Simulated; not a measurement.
## Σ57 (227) [1-10] symmetric tilt, annealed from start 1, in Si (diamond structure)

Prepared with modified Tersoff potential of Kumagai et al. (Si.tersoff.mod) (LAMMPS): 40 ps at 1250 K, cooling over 40 ps and minimisation with the cell free along the normal, at the potential's lattice parameter; then scaled to the PBE one. Geometry as solved with the unnamed code with PBE, support functions at accuracy medium on the grid of 420 eV.

```xyz
576
Lattice="29.20 0.00 0.00 0.00 15.47 0.00 0.00 0.00 26.23" Properties=species:S:1:pos:R:3 pbc="T T T"
Si    27.81    -0.07     1.77
Si     5.13     1.89     1.83
Si     2.80     1.57     1.43
Si     1.50     1.68     3.44
Si    12.97    14.83     0.67
Si    11.52    -0.02     2.45
Si     9.17     0.04     1.95
Si     7.83    -0.01     3.92
Si     5.59    -0.04     3.16
Si     4.29    -0.04     5.18
Si     1.97    -0.21     4.75
Si     0.66    -0.16     6.75
Si    19.15     1.25     0.78
Si    17.86     1.87     2.68
Si    15.55     1.98     2.17
Si    14.31     1.95     4.17
Si    12.00     1.97     3.64
Si    10.67     1.95     5.62
Si     8.34     1.92     5.18
Si     7.04     1.92     7.18
Si     4.78     1.91     6.48
Si     3.51     1.94     8.50
Si     1.17     1.76     8.05
Si    28.95     1.70    10.01
Si    25.54    -0.21     1.19
Si    24.26    -0.18     3.19
Si    21.96    -0.10     2.73
Si    20.64    -0.06     4.71
Si    18.37     0.00     4.05
Si    17.09    -0.01     6.00
Si    14.79     0.02     5.44
Si    13.47     0.06     7.39
Si    11.15     0.05     6.93
Si     9.86     0.03     8.93
Si     7.53     0.02     8.52
Si     6.30     0.05    10.61
Si     4.05     0.06     9.81
Si     2.57     0.16    11.65
Si     0.32    15.17    11.15
Si     0.28    14.24    13.37
Si    28.37     1.86     3.00
Si    27.05     1.86     4.98
Si    24.74     1.78     4.42
Si    23.45     1.73     6.42
Si    21.13     1.87     5.98
Si    19.85     1.90     8.01
Si    17.62     1.94     7.21
Si    16.29     2.00     9.14
Si    13.97     1.98     8.68
Si    12.66     1.99    10.65
Si    10.35     1.96    10.19
Si     9.24     2.01    12.27
Si     6.89     2.05    11.84
Si     6.09     2.74    14.01
Si     2.47     2.14    13.02
Si    27.54    -0.08     6.24
Si    26.20    -0.05     8.22
Si    23.90    -0.22     7.69
Si    22.63    -0.34     9.71
Si    20.32    -0.05     9.32
Si    18.99     0.07    11.35
Si    16.86     0.06    10.32
Si    15.49     0.06    12.19
Si    13.21    -0.01    11.77
Si    12.15    14.86    13.75
Si     9.88     0.07    13.80
Si    26.70     1.91     9.46
Si    25.45     2.01    11.47
Si    23.20     1.53    10.97
Si    23.12     0.63    13.24
Si    18.79     2.03    12.77
Si    16.44     2.02    13.48
Si    25.45     0.15    12.89
Si     8.72     2.01    26.67
Si    15.23     0.05     0.67
Si    21.37     1.78     1.44
Si    27.79     3.80     1.78
Si     5.12     5.75     1.83
Si     2.17     7.33    26.44
Si     1.50     5.55     3.44
Si    12.98     4.64     0.66
Si    11.53     3.96     2.44
Si     9.18     3.93     1.96
Si     7.84     3.86     3.93
Si     5.60     3.83     3.15
Si     4.30     3.82     5.18
Si     1.99     3.63     4.70
Si     0.70     3.66     6.70
Si    19.15     6.51     0.77
Si    17.92     5.86     2.71
Si    15.64     5.86     2.20
Si    14.31     5.82     4.18
Si    11.95     5.83     3.80
Si    10.65     5.82     5.73
Si     8.35     5.80     5.19
Si     7.05     5.82     7.18
Si     4.80     5.77     6.47
Si     3.53     5.81     8.48
Si     1.24     5.64     7.84
Si    29.04     5.60     9.70
Si    25.52     3.66     1.18
Si    24.17     3.69     3.13
Si    21.82     3.78     2.65
Si    20.62     3.79     4.69
Si    18.41     3.85     3.89
Si    17.12     3.86     5.89
Si    14.79     3.87     5.43
Si    13.48     3.88     7.38
Si    11.15     3.86     6.93
Si     9.86     3.88     8.92
Si     7.54     3.87     8.43
Si     6.31     3.91    10.47
Si     4.00     3.89     9.79
Si     2.46     3.98    11.60
Si     0.15     3.75    11.08
Si     0.56     2.77    14.32
Si    28.37     5.72     3.00
Si    27.06     5.70     4.98
Si    24.74     5.60     4.43
Si    23.44     5.59     6.42
Si    21.13     5.73     5.97
Si    19.86     5.75     8.01
Si    17.63     5.77     7.20
Si    16.30     5.84     9.12
Si    14.01     5.84     8.55
Si    12.71     5.85    10.46
Si    10.37     5.83    10.16
Si     9.23     5.86    12.26
Si     6.88     5.80    11.82
Si     6.01     5.21    14.00
Si     2.47     5.96    12.90
Si    27.56     3.79     6.25
Si    26.21     3.83     8.22
Si    23.91     3.65     7.70
Si    22.65     3.53     9.72
Si    20.33     3.82     9.34
Si    18.99     3.94    11.36
Si    16.85     3.93    10.36
Si    15.48     3.95    12.21
Si    13.20     3.98    11.79
Si    12.15     4.67    13.76
Si     9.89     3.97    13.80
Si    26.73     5.80     9.45
Si    25.46     5.90    11.47
Si    23.18     5.46    10.93
Si    22.39     6.39    14.43
Si    18.80     5.90    12.76
Si    16.47     5.90    13.47
Si    25.21     3.99    12.80
Si     8.69     5.86    26.66
Si    15.24     3.96     0.67
Si    21.34     5.78     1.41
Si    27.81     7.67     1.78
Si     5.13     9.62     1.83
Si     2.17    11.19    26.43
Si     1.50     9.44     3.42
Si    12.97     7.09     0.67
Si    11.52     7.72     2.45
Si     9.18     7.77     1.95
Si     7.84     7.72     3.91
Si     5.60     7.69     3.15
Si     4.30     7.69     5.17
Si     1.99     7.52     4.66
Si     0.69     7.57     6.63
Si    19.15     8.99     0.77
Si    17.86     9.61     2.68
Si    15.55     9.71     2.17
Si    14.32     9.68     4.17
Si    12.01     9.70     3.63
Si    10.68     9.69     5.61
Si     8.36     9.66     5.17
Si     7.06     9.66     7.16
Si     4.81     9.64     6.46
Si     3.55     9.67     8.47
Si     1.23     9.47     7.91
Si    29.04     9.41     9.81
Si    25.54     7.53     1.19
Si    24.26     7.56     3.19
Si    21.96     7.64     2.73
Si    20.64     7.68     4.71
Si    18.37     7.74     4.05
Si    17.09     7.73     6.00
Si    14.79     7.76     5.44
Si    13.48     7.80     7.38
Si    11.16     7.78     6.92
Si     9.88     7.77     8.91
Si     7.56     7.75     8.50
Si     6.34     7.78    10.59
Si     4.12     7.77     9.74
Si     2.65     7.85    11.55
Si     0.42     7.45    10.97
Si    28.83     8.31    14.45
Si    28.37     9.60     3.00
Si    27.05     9.60     4.97
Si    24.74     9.52     4.42
Si    23.44     9.48     6.41
Si    21.13     9.61     5.98
Si    19.84     9.64     8.00
Si    17.61     9.69     7.21
Si    16.29     9.73     9.14
Si    13.97     9.71     8.68
Si    12.66     9.72    10.65
Si    10.35     9.70    10.18
Si     9.24     9.75    12.27
Si     6.88     9.78    11.84
Si     6.02    10.48    14.00
Si     2.53     9.83    12.87
Si    27.54     7.66     6.23
Si    26.19     7.71     8.20
Si    23.90     7.53     7.67
Si    22.63     7.43     9.68
Si    20.32     7.70     9.32
Si    18.99     7.81    11.34
Si    16.86     7.79    10.32
Si    15.49     7.80    12.19
Si    13.21     7.73    11.77
Si    12.14     7.12    13.75
Si     9.87     7.80    13.79
Si    26.74     9.64     9.46
Si    25.50     9.76    11.49
Si    23.23     9.29    10.96
Si    23.09     8.37    13.22
Si    18.79     9.76    12.77
Si    16.44     9.76    13.48
Si    25.40     7.88    12.86
Si     8.72     9.74    26.67
Si    15.23     7.78     0.67
Si    21.37     9.52     1.43
Si    27.80    11.54     1.77
Si     5.11    13.49     1.83
Si     2.79    13.17     1.46
Si     1.49    13.31     3.47
Si    12.98    12.37     0.66
Si    11.53    11.70     2.44
Si     9.18    11.67     1.96
Si     7.84    11.60     3.93
Si     5.60    11.57     3.16
Si     4.31    11.57     5.18
Si     1.99    11.39     4.71
Si     0.70    11.42     6.70
Si    19.15    14.24     0.76
Si    17.92    13.60     2.71
Si    15.64    13.59     2.20
Si    14.31    13.56     4.18
Si    11.95    13.57     3.80
Si    10.64    13.56     5.73
Si     8.34    13.54     5.20
Si     7.04    13.56     7.19
Si     4.78    13.53     6.49
Si     3.52    13.57     8.50
Si     1.20    13.35     7.97
Si    29.02    13.27     9.89
Si    25.53    11.40     1.18
Si    24.17    11.43     3.12
Si    21.83    11.52     2.64
Si    20.63    11.53     4.68
Si    18.41    11.58     3.89
Si    17.12    11.60     5.89
Si    14.80    11.61     5.42
Si    13.49    11.61     7.37
Si    11.17    11.60     6.92
Si     9.89    11.62     8.90
Si     7.58    11.61     8.41
Si     6.37    11.65    10.45
Si     4.10    11.64     9.72
Si     2.63    11.72    11.54
Si     0.37    11.28    11.06
Si     0.26    10.32    13.27
Si    28.37    13.46     3.00
Si    27.06    13.44     4.98
Si    24.75    13.34     4.43
Si    23.44    13.33     6.42
Si    21.13    13.46     5.97
Si    19.85    13.49     8.00
Si    17.63    13.50     7.20
Si    16.29    13.58     9.12
Si    14.01    13.57     8.55
Si    12.71    13.59    10.46
Si    10.37    13.56    10.16
Si     9.23    13.60    12.26
Si     6.89    13.54    11.82
Si     6.03    12.95    14.00
Si     2.52    13.68    12.91
Si    27.57    11.52     6.26
Si    26.22    11.57     8.22
Si    23.92    11.39     7.70
Si    22.65    11.28     9.72
Si    20.34    11.56     9.34
Si    18.99    11.68    11.35
Si    16.85    11.67    10.35
Si    15.48    11.68    12.21
Si    13.20    11.72    11.79
Si    12.15    12.40    13.76
Si     9.89    11.71    13.80
Si    26.73    13.52     9.48
Si    25.50    13.64    11.50
Si    23.23    13.17    10.98
Si    23.10    12.24    13.23
Si    18.81    13.64    12.77
Si    16.47    13.64    13.47
Si    25.41    11.75    12.87
Si     8.69    13.60    26.67
Si    15.25    11.69     0.67
Si    21.34    13.51     1.41
Si    29.08     0.02    26.04
Si     6.38     2.00    25.98
Si     2.16     3.45    26.44
Si     2.11     2.48    24.20
Si    11.95     0.04    24.92
Si     9.68     0.08    25.40
Si     8.31     0.09    23.55
Si     6.18     0.08    24.58
Si     4.88     0.17    22.55
Si     2.59     0.46    22.97
Si     1.20     0.27    21.05
Si    18.21     2.00    24.90
Si    15.87     2.03    25.36
Si    14.78     2.08    23.27
Si    12.49     2.04    23.79
Si    11.18     2.05    21.82
Si     8.88     2.03    22.34
Si     7.58     2.06    20.40
Si     5.37     2.09    21.25
Si     4.04     2.08    19.28
Si     1.73     2.20    19.83
Si     0.46     2.18    17.87
Si    25.05     1.71    26.16
Si    25.61     1.57    23.85
Si    22.49    -0.11    24.42
Si    20.90     0.18    22.74
Si    18.67     0.15    23.49
Si    17.51     0.19    21.44
Si    15.22     0.16    21.98
Si    13.96     0.17    20.00
Si    11.66     0.15    20.51
Si    10.37     0.14    18.56
Si     8.07     0.15    19.08
Si     6.76     0.14    17.11
Si     4.56     0.15    17.99
Si     3.37     0.15    15.98
Si     1.06     0.26    16.64
Si    28.94     0.58    14.75
Si    29.07     1.99    24.69
Si    27.68     1.99    22.82
Si    24.45     3.45    23.16
Si    23.73     2.61    21.05
Si    21.44     2.17    21.48
Si    20.26     2.18    19.44
Si    18.03     2.14    20.19
Si    16.77     2.13    18.19
Si    14.46     2.09    18.69
Si    13.14     2.06    16.72
Si    10.86     2.06    17.31
Si     9.63     2.03    15.32
Si     7.35     2.12    15.91
Si     3.96     2.12    14.79
Si    28.06     0.11    21.50
Si    26.72     0.28    19.49
Si    24.38     0.62    19.82
Si    23.17     0.56    17.76
Si    20.83     0.27    18.18
Si    19.56     0.23    16.16
Si    17.31     0.19    16.95
Si    15.96     0.10    15.00
Si    13.61     0.06    15.51
Si    27.29     2.20    18.19
Si    26.06     2.25    16.10
Si    23.69     2.50    16.47
Si    22.39     2.52    14.43
Si    20.05     2.17    14.84
Si    26.62     0.27    14.95
Si    22.72     1.81    25.75
Si    29.06     3.88    26.04
Si     6.36     5.86    25.98
Si     2.79     5.44     1.43
Si     2.11     6.34    24.21
Si    11.93     4.03    24.90
Si     9.67     3.96    25.37
Si     8.30     3.97    23.52
Si     6.17     3.95    24.56
Si     4.87     4.04    22.53
Si     2.58     4.36    22.92
Si     1.19     4.18    20.97
Si    18.19     5.98    24.86
Si    15.86     5.91    25.35
Si    14.75     5.95    23.24
Si    12.42     5.92    23.59
Si    11.13     5.93    21.68
Si     8.86     5.92    22.31
Si     7.54     5.97    20.38
Si     5.33     5.97    21.22
Si     4.01     5.96    19.24
Si     1.66     6.03    19.57
Si     0.38     6.01    17.50
Si    25.05     5.59    26.16
Si    24.45     7.32    23.15
Si    22.50     3.76    24.45
Si    20.92     4.05    22.77
Si    18.73     4.01    23.64
Si    17.55     4.04    21.54
Si    15.24     4.01    22.00
Si    13.98     3.99    20.01
Si    11.68     3.97    20.52
Si    10.39     3.99    18.58
Si     8.12     4.01    19.20
Si     6.83     3.98    17.28
Si     4.60     4.01    18.04
Si     3.33     3.98    16.09
Si     1.02     3.91    16.41
Si    28.42     4.33    13.23
Si    29.07     5.85    24.69
Si    27.68     5.85    22.82
Si    25.61     5.44    23.85
Si    23.74     6.46    21.04
Si    21.45     6.02    21.48
Si    20.27     6.04    19.45
Si    18.04     5.98    20.20
Si    16.77     5.98    18.21
Si    14.48     5.95    18.80
Si    13.19     5.93    16.88
Si    10.85     5.93    17.31
Si     9.50     5.90    15.35
Si     7.24     5.87    15.93
Si     3.84     5.86    14.76
Si    28.06     3.97    21.49
Si    26.75     4.14    19.46
Si    24.40     4.48    19.81
Si    23.16     4.41    17.76
Si    20.83     4.13    18.18
Si    19.56     4.11    16.14
Si    17.31     4.07    16.93
Si    15.96     4.00    14.99
Si    13.62     4.05    15.52
Si    27.27     6.04    18.12
Si    26.03     6.05    16.06
Si    23.68     6.32    16.46
Si    22.93     4.51    13.16
Si    20.06     6.06    14.83
Si    26.53     4.12    14.70
Si    22.72     5.70    25.75
Si    29.07     7.75    26.04
Si     6.38     9.74    25.98
Si     2.80     9.32     1.43
Si     2.11    10.17    24.19
Si    11.94     7.78    24.92
Si     9.68     7.82    25.39
Si     8.30     7.83    23.55
Si     6.16     7.82    24.57
Si     4.86     7.90    22.53
Si     2.55     8.18    22.87
Si     1.17     7.97    20.89
Si    18.21     9.73    24.89
Si    15.87     9.76    25.36
Si    14.78     9.82    23.27
Si    12.48     9.78    23.78
Si    11.17     9.79    21.82
Si     8.87     9.76    22.33
Si     7.56     9.79    20.39
Si     5.34     9.83    21.22
Si     4.00     9.82    19.25
Si     1.68     9.94    19.70
Si     0.39     9.95    17.70
Si    25.06     9.44    26.16
Si    25.62     9.29    23.84
Si    22.49     7.63    24.42
Si    20.90     7.91    22.74
Si    18.67     7.88    23.49
Si    17.51     7.92    21.44
Si    15.22     7.90    21.98
Si    13.95     7.91    19.99
Si    11.65     7.89    20.50
Si    10.35     7.88    18.55
Si     8.05     7.88    19.07
Si     6.73     7.88    17.10
Si     4.52     7.89    17.96
Si     3.33     7.89    15.94
Si     0.97     8.05    16.38
Si     0.18     6.49    13.12
Si    29.07     9.71    24.69
Si    27.69     9.71    22.80
Si    24.46    11.18    23.16
Si    23.74    10.32    21.04
Si    21.44     9.89    21.47
Si    20.27     9.91    19.44
Si    18.03     9.88    20.18
Si    16.76     9.87    18.19
Si    14.45     9.82    18.68
Si    13.13     9.79    16.71
Si    10.84     9.80    17.30
Si     9.59     9.77    15.32
Si     7.30     9.85    15.90
Si     3.86     9.87    14.77
Si    28.06     7.82    21.47
Si    26.73     7.97    19.44
Si    24.38     8.33    19.80
Si    23.16     8.25    17.74
Si    20.83     7.99    18.18
Si    19.55     7.98    16.15
Si    17.30     7.93    16.95
Si    15.95     7.84    15.00
Si    13.61     7.80    15.51
Si    27.26     9.92    18.20
Si    25.98     9.96    16.16
Si    23.65    10.21    16.50
Si    22.41    10.26    14.44
Si    20.06     9.92    14.83
Si    26.57     8.03    14.91
Si    22.73     9.54    25.75
Si    29.07    11.61    26.03
Si     6.36    13.60    25.98
Si     2.17    -0.43    26.46
Si     2.13    14.04    24.23
Si    11.93    11.77    24.90
Si     9.67    11.70    25.38
Si     8.29    11.70    23.52
Si     6.17    11.68    24.57
Si     4.87    11.77    22.53
Si     2.58    12.05    22.94
Si     1.19    11.87    21.00
Si    18.19    13.71    24.86
Si    15.87    13.64    25.35
Si    14.75    13.68    23.24
Si    12.42    13.65    23.59
Si    11.14    13.66    21.69
Si     8.87    13.65    22.31
Si     7.55    13.70    20.39
Si     5.35    13.70    21.23
Si     4.02    13.69    19.26
Si     1.71    13.81    19.78
Si     0.41    13.83    17.83
Si    25.05    13.32    26.16
Si    25.61    13.17    23.84
Si    22.51    11.49    24.44
Si    20.92    11.78    22.76
Si    18.73    11.74    23.64
Si    17.55    11.78    21.53
Si    15.24    11.74    21.99
Si    13.97    11.73    20.00
Si    11.67    11.70    20.52
Si    10.36    11.73    18.57
Si     8.08    11.75    19.19
Si     6.77    11.72    17.26
Si     4.52    11.75    18.00
Si     3.20    11.76    16.05
Si     0.90    11.94    16.53
Si    28.87    12.20    14.53
Si    29.08    13.59    24.69
Si    27.68    13.59    22.82
Si    24.45    -0.41    23.15
Si    23.73    14.20    21.04
Si    21.45    13.76    21.48
Si    20.27    13.78    19.45
Si    18.04    13.72    20.20
Si    16.77    13.72    18.22
Si    14.49    13.69    18.81
Si    13.19    13.66    16.88
Si    10.85    13.67    17.31
Si     9.51    13.63    15.36
Si     7.25    13.60    15.93
Si     3.87    13.61    14.78
Si    28.06    11.70    21.50
Si    26.74    11.87    19.49
Si    24.39    12.21    19.82
Si    23.15    12.14    17.77
Si    20.82    11.87    18.18
Si    19.57    11.84    16.15
Si    17.31    11.80    16.93
Si    15.96    11.73    14.99
Si    13.62    11.78    15.52
Si    27.26    13.81    18.22
Si    26.00    13.82    16.17
Si    23.66    14.08    16.52
Si    22.43    14.13    14.46
Si    20.08    13.79    14.83
Si    26.58    11.88    14.93
Si    22.72    13.43    25.75
```
